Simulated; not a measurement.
Cell and atoms of amorphous Si$_{99}$:

```xyz
99
Lattice="12.6681 0.1946 -0.0400 0.1946 12.4333 0.1041 -0.0400 0.1041 12.6629" Properties=species:S:1:pos:R:3 pbc="T T T"
Si     5.0101     9.8642    10.8638
Si     0.6607     3.7570    10.5900
Si     6.0096     3.7457     9.9787
Si     2.2690    10.6228     1.4301
Si    10.6301    10.1195     6.8617
Si     0.0275     0.6304     0.4036
Si     6.9255     5.8087     0.5982
Si    11.5116    10.4075     8.9754
Si    10.8772     6.2586     1.8612
Si     7.7687    12.6156    11.5417
Si     7.6291    12.4197     1.3784
Si     4.2129     7.2650     8.3323
Si     0.3692     0.5430     3.5391
Si     1.6188    10.7271    10.7829
Si    11.3183    11.8109     3.5355
Si     3.5662     1.2125    11.6999
Si     2.0188     7.3102    11.9003
Si     2.4155     5.7477     1.0245
Si     9.5229     5.1904    10.8275
Si     0.3763     9.0598    11.9340
Si     2.4029     2.9474     7.8822
Si     4.7293     5.5749     1.6339
Si     5.5866     0.8942     4.8510
Si     9.7716    11.4111     1.7786
Si    11.9938    10.1224     4.9701
Si     3.0103     1.9955     1.1720
Si     9.0725    11.8059     6.2698
Si     7.6601     6.6506    11.0949
Si    10.7474     8.3863     4.0071
Si    10.2787     2.5496     6.1656
Si     7.5782     4.9005     5.7782
Si     7.5996    10.4547     4.7588
Si     8.8912     6.6900     3.1796
Si     1.4133     3.9810     3.9857
Si     8.3912     3.4834     9.5351
Si     8.5458     9.0961     6.6472
Si     5.2726    10.1969     5.1770
Si     5.8245     1.8817    11.5009
Si     8.8504     9.5004     2.9491
Si     4.6388    11.7417     3.5379
Si     4.4388     7.7798    11.8176
Si     2.8678     9.0262     3.0688
Si     0.9239     6.0948    10.1943
Si    10.2575     1.4266     0.6156
Si     8.7772     8.6710    11.7479
Si     5.4057     0.8003     7.2296
Si     2.4338     0.1539     2.5308
Si     8.4479     4.3995     3.6429
Si     1.6319     9.3680     5.1314
Si     9.1240     4.1634     7.3902
Si     2.3236     6.0005     4.7824
Si     7.3627    10.3381    10.9090
Si     5.4705     6.2283    10.2080
Si     1.1918     9.8377     8.6822
Si    11.0634     5.5465     7.6026
Si     4.2796     6.3419     6.1286
Si    11.1172     0.3435     9.2251
Si    12.0799     5.4186     3.7833
Si     7.5372     0.2807     3.7720
Si     4.8093     7.6483     2.8701
Si     9.6297     0.9428     4.5815
Si     4.7601     3.2360     2.2213
Si     0.2929     0.3675    10.7178
Si     1.9895     1.8808    10.0271
Si    12.0184     1.6848     7.4218
Si     5.7450     8.7817     1.0762
Si    10.5997     3.7069     4.1829
Si    12.6046    10.3506     1.2275
Si     1.6280     7.0974     2.7530
Si    12.2587     3.2623     0.0309
Si     2.0537    10.9985     6.7611
Si     1.0689     7.3209     6.2228
Si     7.3408    10.0500     8.5190
Si    11.0353    11.6694    12.4263
Si     8.8420     1.0967     9.6551
Si     3.6057    11.2825    12.1509
Si     4.4499     2.8527     4.5182
Si    12.1989     8.1777     2.1503
Si    10.2247     4.4876     0.3662
Si     7.8342     7.2271     5.3232
Si     7.9638     7.9568     1.2494
Si     5.5815    11.1683     1.3884
Si    11.2236     6.5712     9.7827
Si     4.3644    11.1987     7.1250
Si    11.5761     6.7880     5.6255
Si     1.8100     7.4963     8.4575
Si     0.0751     3.6470     8.2832
Si     1.4167     3.6597     1.5596
Si     0.8441     0.5528     5.8636
Si     8.1323     3.9232     1.3600
Si     7.6926    12.4096     8.0802
Si     5.3623     4.2871     6.1335
Si     5.6127     7.8702     5.0060
Si     6.5803     2.2205     1.0653
Si    10.9739     8.8032    10.6768
Si     2.2979     2.3803     5.5341
Si    11.1805     1.9504     2.7655
Si     5.0261     9.5105     8.5529
Si     4.8024     3.0386     8.0425
```

The numbers are results of PBE, scalar-relativistic without spin-orbit coupling (plane waves to 420 eV, PAW), not measurements.

Preparation: random packing, an ab initio melt and quench, and a relaxation. The hot cell started wider than the set density and was brought back towards it in steps. It is a model cell: composition and starting density were chosen by hand, and all elements were melted together. No dispersion term was used. Its density started from a set value of 2.30 and ended at 2.32 g/cm³. The simulated quench (nominally 140 K/ps over its main leg) is rapid and tends to freeze in more defects than a deposited or slowly cooled glass has. One small periodic cell is one sample of the glass; other quenches scatter about these values. Volume and shape were free in the relaxation. On a 2×2×2 Γ-centred mesh force components of up to 0.17 eV/Å stay, since the relaxation ran on one k-point at (1/4, 1/4, 1/4).

Neighbours within Si-Si 2.68 Å count as bonded.

Q: Give the coordination numbers, mean bond lengths and angles.

A: 
```yaml
Mean coordination of Si: 4.06 (2 with 3, 89 with 4, 8 with 5)
Mean Si-Si bond: 2.396 Å (spread 0.060 Å, 201 counted)
Bond angle at Si: mean 107.6°, spread 16.4°
```

Q: Which atoms depart from the most common coordination of their element?

A: Si11 has 5 (Si82 2.40 Å, Si94 2.40 Å, Si24 2.40 Å, Si10 2.51 Å, Si59 2.52 Å); Si15 has 5 (Si25 2.32 Å, Si13 2.35 Å, Si24 2.37 Å, Si61 2.45 Å, Si97 2.66 Å); Si29 has 5 (Si25 2.34 Å, Si78 2.37 Å, Si85 2.42 Å, Si39 2.44 Å, Si33 2.65 Å); Si32 has 5 (Si37 2.38 Å, Si39 2.40 Å, Si59 2.43 Å, Si27 2.51 Å, Si36 2.51 Å); Si33 has 5 (Si48 2.38 Å, Si9 2.42 Å, Si80 2.45 Å, Si81 2.49 Å, Si29 2.65 Å); Si44 has 3 (Si97 2.40 Å, Si6 2.52 Å, Si74 2.56 Å; Si24 at 2.75 Å just beyond; Si70 at 2.78 Å just beyond); Si61 has 5 (Si59 2.34 Å, Si30 2.35 Å, Si27 2.35 Å, Si15 2.45 Å, Si97 2.59 Å); Si81 has 5 (Si66 2.37 Å, Si45 2.41 Å, Si39 2.46 Å, Si7 2.47 Å, Si33 2.49 Å); Si82 has 3 (Si11 2.40 Å, Si66 2.41 Å, Si40 2.42 Å; Si76 at 2.71 Å just beyond); Si97 has 5 (Si67 2.33 Å, Si13 2.34 Å, Si44 2.40 Å, Si61 2.59 Å, Si15 2.66 Å).
